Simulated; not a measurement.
Given:

```
CELL_PARAMETERS angstrom
      0.00000     1.77690     1.77690
      1.77690     0.00000     1.77690
      1.77690     1.77690     0.00000
ATOMIC_POSITIONS crystal
  C  0.00000 0.00000 0.00000
  C  0.25000 0.25000 0.25000
```

All values below come from PBEsol, finite-displacement electron-phonon coupling, linearised Boltzmann equation (plane waves, PAW, scalar-relativistic). Cell: relaxed with this functional, without spin-orbit coupling.

Problem. Predict the intrinsic electron mobility at 300 K.

Solution. 1650 cm²/(V·s).

Scattering by harmonic phonons alone: no impurities, screening or carrier-carrier scattering, bands fixed at 0 K. From a coarser fine mesh the values given move by up to 5 %. The mesh was bound by memory.
